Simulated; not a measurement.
## What pressure −1 GPa does to BiOF

The reference is BiOF (space group P4/nmm, No. 129; a = 3.737 Å, c = 6.163 Å).

Modification: a negative pressure, −1 GPa.

Computed with PBEsol, PAW, 420 eV (no SOC). k-mesh 9×9×6 (Γ-centred); smearing 0.05 eV (Fermi–Dirac).

| quantity | base | changed | shift |
|---|---|---|---|
| volume per atom | 14.34 Å³ | 14.48 Å³ | +0.14 Å³ |
| density | 9.42 g/cm³ | 9.32 g/cm³ | -0.093 g/cm³ |
| c/a ratio | 1.649 | 1.651 | +0.002 |
| shortest interatomic distance | 2.273 Å | 2.278 Å | +0.0042 Å |
| enthalpy H = E + PV relative to the base's energy | – | -0.09 eV/atom | – |
| band gap | 3.17 eV | 3.14 eV | -0.03 eV |
| gap character | direct at Z | direct at Z | – |
| width of the top valence band | 1.04 eV | 1.08 eV | +0.04 eV |
| electron mass | 0.89 mₑ along k, 0.41 mₑ across (at Z) | 0.90 mₑ along k, 0.41 mₑ across (at Z) | – |

Spin-orbit coupling, missing from the scalar runs, can matter with Bi. Load acts through the strain it causes; cell and atoms are relaxed under it. Effective masses come from finite differences of ±0.01 Å⁻¹. Along k means along the line from Γ to the band edge. Stability against distortions was not tested.
